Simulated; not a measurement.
# Thermal expansion of Sn2Pt in space group Fm-3m (No. 225)

Method: the quasi-harmonic free energy, PBEsol; phonon mesh 3×3×3, k mesh 12×12×12. The cell is a database entry relaxed within its symmetry; it need not be the phase found at ambient conditions. The run noted for some of its cells that some bands missed the eigensolver's tolerance. Spin-orbit coupling is not included.

```csv
T (K),α_L (10⁻⁶/K),C_P (J/mol/K),bulk modulus B_T (GPa),γ
100,9.9,60.8,104,2.08
200,12.4,72.3,100,2.14
300,13.5,75.6,96.9,2.17
400,14.3,77.6,93.6,2.21
500,15.1,79.3,90.4,2.25
600,16.0,80.9,87.3,2.28
700,16.8,82.6,84.2,2.32
800,17.7,84.4,81.3,2.35
900,18.5,86.3,78.5,2.39
1000,19.4,88.4,75.8,2.42
```

```json
{
 "conventional lattice constants at 300 K": "a = 6.480 Å",
 "entropy at 300 K": "131.7 J/(mol K)",
 "adiabatic bulk modulus at 300 K": "99.5 GPa",
 "bulk_modulus_without_vibrations": "107 GPa",
 "zero_point_volume_expansion": "0.30 %"
}
```

The crystal is held in this phase throughout; melting and phase transitions are not modelled.
